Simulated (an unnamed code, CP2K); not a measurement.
A CP2K input for a self-consistent single point of GaN (Fm-3m, 2 atoms in the cell) (DFT LDA (Pade form), GPW, DZVP-MOLOPT-SR-GTH basis, GTH-PADE potentials (GTH_POTENTIALS)):

```
&GLOBAL
  PROJECT scf
  RUN_TYPE ENERGY_FORCE
  PRINT_LEVEL LOW
&END GLOBAL
&FORCE_EVAL
  METHOD Quickstep
  STRESS_TENSOR ANALYTICAL
  &DFT
    BASIS_SET_FILE_NAME BASIS_MOLOPT
    POTENTIAL_FILE_NAME GTH_POTENTIALS
    &QS
      METHOD GPW
      EPS_DEFAULT 1E-10
    &END QS
    &MGRID
      CUTOFF 600
      REL_CUTOFF 40
      NGRIDS 5
    &END MGRID
    &SCF
      SCF_GUESS ATOMIC
      EPS_SCF 1E-6
      MAX_SCF 100
      ADDED_MOS 4
      &DIAGONALIZATION
        ALGORITHM STANDARD
      &END DIAGONALIZATION
      &MIXING
        METHOD BROYDEN_MIXING
        ALPHA 0.4
        NBUFFER 8
      &END MIXING
      &SMEAR ON
        METHOD FERMI_DIRAC
        ELECTRONIC_TEMPERATURE [K] 580.23
      &END SMEAR
    &END SCF
    &KPOINTS
      SCHEME MONKHORST-PACK 9 9 9
    &END KPOINTS
    &XC
      &XC_FUNCTIONAL PADE
      &END XC_FUNCTIONAL
    &END XC
    &PRINT
      &MO
        EIGENVALUES T
        OCCUPATION_NUMBERS T
        NDIGITS 8
        FILENAME mo
        &EACH
          QS_SCF 0
        &END EACH
        ADD_LAST NUMERIC
      &END MO
      &MULLIKEN OFF
      &END MULLIKEN
    &END PRINT
  &END DFT
  &SUBSYS
    &CELL
      A 3.01967800 0.00000000 0.00000000
      B 1.50983900 2.61511800 0.00000000
      C 1.50983900 0.87170600 2.46555700
      PERIODIC XYZ
    &END CELL
    &COORD
      SCALED
      Ga       0.00000000     0.00000000     0.00000000
      N        0.50000000     0.50000000     0.50000000
    &END COORD
    &KIND Ga
      BASIS_SET DZVP-MOLOPT-SR-GTH-q13
      POTENTIAL GTH-PADE-q13
    &END KIND
    &KIND N
      BASIS_SET DZVP-MOLOPT-SR-GTH-q5
      POTENTIAL GTH-PADE-q5
    &END KIND
  &END SUBSYS
  &PRINT
    &FORCES ON
    &END FORCES
    &STRESS_TENSOR ON
    &END STRESS_TENSOR
  &END PRINT
&END FORCE_EVAL
```

Q: Translate this input to the unnamed code.

A: One input that does it (others would too):

Unnamed-code input:
```yaml
crystal:
  lattice:
    - [0.00000000, 2.13523500, 2.13523500]
    - [2.13523500, 0.00000000, 2.13523500]
    - [2.13523500, 2.13523500, 0.00000000]
  atoms:
    - { symbol: Ga, position: [0.00000000, 0.00000000, 0.00000000] }
    - { symbol: N, position: [0.50000000, 0.50000000, 0.50000000] }
basis:
  ecutwfc: 30.9 Ry
kpoints:
  mp_grid:
    grid: [9, 9, 9]
hamiltonian:
  xc: lda
  pseudopotentials:
    paw: { folder: ./paw }
    kind: paw
scf:
  occupations:
    method: fermi_dirac
    width: 0.0037 Ry
output:
  forces: true
  eigenvalues: true
  stress: true
```

Basis settings and potentials, where a program has them, do not carry over. This input uses DFT, LDA (PW92), plane waves, PAW files made with PBE. LDA parametrisations can differ slightly between programs. The width in Ry is rounded to four decimals. Both were run: pressure -10.31 GPa in CP2K and -14.09 in the unnamed code; gap on the mesh 0.327 eV in CP2K and 0.453 in the unnamed code. The unnamed code's pressure is the one without its finite-basis correction.

On the unnamed code: the starting cell comes from a database of computed structures (which also holds hypothetical and non-ambient phases and stackings), without a prior relaxation at this level. With a pressure of about -14 GPa the cell is away from its equilibrium volume at this level.

On CP2K: the starting cell comes from a database of computed structures (which also holds hypothetical and non-ambient phases and stackings), without a prior relaxation at this level. Values carry the incompleteness of an atom-centred basis. With a pressure of about -10 GPa the cell is away from its equilibrium volume at this level.
